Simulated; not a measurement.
Base system: HfC in the rock salt structure (space group Fm-3m, No. 225; a = 4.652 Å). Axes: x, y, z lie along the cube axes.

(Cell as relaxed with PBE.)

Levels (PAW): PBE (420 eV, no spin-orbit coupling); r2SCAN (500 eV, spin-orbit coupling left out).

Each level relaxes its own structure.

```
base                      PBE    r2SCAN
-------------------  --------  --------
volume per atom      12.58 Å³  12.49 Å³
lattice parameter a   4.652 Å   4.641 Å
band gap                 zero      zero
```

Modification: a free-standing slab of 6 layers (12 atoms, 2 a layer) is cut normal to the z axis, with 15 Å of vacuum and the in-plane cell held at bulk.

```json
[
 {"quantity": "excess energy per area of both faces (slab less bulk energy over the cell's area: twice a surface energy) (uncertain by up to 0.2 J/m²)", "PBE": "3.4 J/m²", "r2SCAN": "3.7 J/m²"},
 {"quantity": "band gap", "PBE": "zero", "r2SCAN": "zero"},
 {"quantity": "shortest interatomic distance", "PBE": "2.224 Å", "r2SCAN": "2.220 Å"}
]
```

PBE's excess energy per area of both faces lies 0.3 J/m² below r2SCAN's; PBE's shortest interatomic distance lies 0.004 Å above r2SCAN's (0.2 %); the two agree on the band gap. Neither level is exact; r2SCAN is the comparison here, not a measurement.

The excess energy carries the mismatch between the slab's and the bulk's meshes. No phonon test of stability was made. The final runs are not spin-polarised.
